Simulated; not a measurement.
**BaNi2As2 (space group I4/mmm, No. 139; non-magnetic; a cell from a computed database, its experimental status unchecked)**

```
BaNi2As2
1.0
   -2.02763     2.02763     5.85679
    2.02763    -2.02763     5.85679
    2.02763     2.02763    -5.85679
Ba Ni As
1 2 2
Direct
  0.00000   0.00000   0.00000
  0.75000   0.25000   0.50000
  0.25000   0.75000   0.50000
  0.34791   0.34791   0.00000
  0.65209   0.65209   0.00000
```

Computed with PBEsol, no spin-orbit coupling. k-mesh 16×16×16 (Γ-centred); smearing 0.05 eV (Fermi–Dirac).

```yaml
volume_per_atom: 19.26 Å³
density: 6.97 g/cm³
band_gap: zero
total_energy: -5420.417 eV/atom (σ→0; compares only within this code and set-up)
```

Whether these cells are dynamically stable was not tested. Seeded moments were not kept for the base. The final runs are not spin-polarised.
